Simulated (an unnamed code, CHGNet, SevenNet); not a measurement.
## ZnCu2GeS4 (I-42m, No. 121; start mp-6408): properties by level of theory

```csv
level (code),equilibrium lattice constant a (Å),c axis length (Å)
CHGNet 0.3.0 (CHGNet),5.316,10.786
SevenNet-0 (SevenNet),5.345,10.675
SevenNet-l3i5 (SevenNet),5.328,10.713
LDA (unnamed code),5.201,…
PBEsol (unnamed code),…,10.531
```

Question: Complete the blanks.

Answer: 
- LDA (unnamed code), c axis length (Å): 10.417
- PBEsol (unnamed code), equilibrium lattice constant a (Å): 5.255

Caveats: the relaxation could not lower the start's symmetry, so the cell can be a saddle point above a distorted one (CHGNet 0.3.0, SevenNet-0, SevenNet-l3i5, LDA, PBEsol). The unnamed code's density-functional and Hartree–Fock values are scalar-relativistic unless marked +SOC, with PAW data made under PBE.

A start named mp-… is a Materials Project structure, which can be a computed phase never made.
